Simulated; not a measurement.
Consider the energy of one form of MgTe over another. The value is E(A) − E(B), in meV per atom.

A: MgTe (wurtzite, P6₃mc), 4 atoms in the cell. Conventional cell: a = b = 4.609 Å, c = 7.498 Å, α = β = 90.00°, γ = 120.00°.

B: MgTe (zinc blende, F-43m), 2 atoms in the cell. Conventional cell: a = b = c = 6.509 Å, α = β = γ = 90.00°.

Method: PAW, neutral cells at 0 K with nuclei at rest, on structures from PBE. The program runs with its PAW set soft_1. Other levels take these structures. HSE06 runs on coarser k-point meshes, mended by the PBE difference between the two meshes. The lattices are those relaxed with PBE, so at other levels the solids can be strained, which adds to the spread. A dispersion term (D3(BJ), or D4 for r2SCAN) was computed beside these levels and is taken off wherever the name lacks it. Spin-orbit coupling is left out.

Levels: PBE, PBE+D3(BJ), LDA, RPBE, HSE06, HSE06+D3(BJ).

Do the levels agree on which is lower?

too close to call: PBE (-1), PBE+D3(BJ) (-1), LDA (-1), RPBE (-1), HSE06 (-2), HSE06+D3(BJ) (-1) (values in meV/atom; within 2 meV/atom of zero counts as too close to call). The levels span only 1 meV/atom, too little to tell them apart.
